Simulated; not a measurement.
F on the O site (F_O) in rock-salt MgO (start: the O site; 64-site cell, 2×2×2 shifted sampling), O-rich (Δμ(O) = 0.00 eV, Δμ(F) = -2.60 eV, bounded by rutile-type MgF2; only phases computed here count, gases as isolated molecules at 0 K). Computed with PBE, PAW (plane waves to 420 eV). In charge state +1 (not spin-polarised) the formation energy is 0.23 eV with the Fermi level at the valence-band maximum; take the Fermi level 2.30 eV above it, where this charge is the stable one. The crystal has 5.20 × 10^22 O sites per cm³.

Question: Estimate the equilibrium concentration at 900 K in the dilute limit, leaving out vibrational entropy and degeneracy.

Answer: E_f = 0.23 + (+1)(2.3) = 2.53 eV; kT = 0.0776 eV; c = N exp(−E_f / kT) = 5.20 × 10^22 × exp(−32.6) ≈ 4 × 10^8 cm^-3. An error of 0.2 eV in E_f moves this by a factor of 13.
